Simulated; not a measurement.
Cl on the 1x1 (001) surface of C54 TiSi2 (cut with top plane 2 Si + Ti), one in a 1x1 cell, energies for each (19.9 Å²). Energies are against ½ Cl2(g), without zero-point or thermal terms; each row is named by its start (#2, #3: further inequivalent places of a kind).

Host crystal: C54 TiSi2, a metal or without a clear band gap (PBE).

Method: PBE (plane waves to 420 eV, PAW).

Model: 13-atom slab, 6.4 Å thick at the start under the adsorbate (thin: gaps and levels are the slab's own), 8x8x1 mesh, Fermi-Dirac 0.1 eV, dipole correction, 6 atoms held, the rest relaxed; each run with such symmetry as its start has; no spin, no spin-orbit, no U, no dispersion correction.

A negative adsorption energy means that the adsorbate is more stable on the surface than in its reference. Starts that drift may end in the same place. Heights count from the host atoms within 0.3 Å of the top one.

| starting site | E_ads (eV) | height (Å) | nearest host atom (Å) | bonded to | Δ work function (eV) | lateral drift (Å) |
|---|---|---|---|---|---|---|
| top Si | -2.55 | 2.39 | Ti 2.24 | Ti | 2.05 | 2.7 |
| top Ti | -2.55 | 2.39 | Ti 2.24 | Ti | 2.05 | 0.0 |
| hollow Si-Si-Ti | -2.55 | 2.39 | Ti 2.24 | Ti | 2.06 | 1.7 |
| hollow Si-Si-Ti #2 | -2.55 | 2.39 | Ti 2.24 | Ti | 2.06 | 1.6 |
| bridge Si-Si (span 3.0 Å) | -2.01 | 2.07 | Si 2.59 | 2 Si + 2 Ti | ___ | 0.0 |

Task: Complete the blanks.

Result: 
- bridge Si-Si (span 3.0 Å), Δ work function (eV): 1.27
